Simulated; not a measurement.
CO on the 1x1 (111) surface of fcc Ir, one in a 1x1 cell, energies for each (6.5 Å²). Energies are against CO(g), without zero-point or thermal terms; each row is named by its start.

The numbers are results of PBE (plane waves to 420 eV, PAW), not measurements.

Model: slab of 4 Ir layers, one atom each (6 atoms a cell with CO), 6.6 Å thick at the start under the adsorbate (thin: gaps and levels are the slab's own), 12x12x1 mesh, Fermi-Dirac 0.1 eV, dipole correction, 2 atoms held, the rest relaxed; each run with such symmetry as its start has; no spin, no spin-orbit, no U, no dispersion correction.

A negative adsorption energy means that the adsorbate is more stable on the surface than in its reference. Heights count from the host atoms within 0.3 Å of the top one.

| starting site | E_ads (eV) | height (Å) | nearest host atom (Å) | bonded to | Δ work function (eV) | lateral drift (Å) |
|---|---|---|---|---|---|---|
| top Ir | -1.21 | 1.85 | Ir 1.85 | Ir | 0.52 | 0.0 |
| hollow Ir-Ir-Ir over Ir at depth 2.2 Å | -0.86 | 1.45 | Ir 2.15 | 3 Ir | 2.10 | 0.0 |
| hollow Ir-Ir-Ir over Ir at depth 4.4 Å | -0.86 | 1.46 | Ir 2.15 | 3 Ir | 2.06 | 0.0 |
| bridge Ir-Ir (span 2.7 Å) | -0.92 | 1.53 | Ir 2.06 | 2 Ir | 1.71 | 0.1 |
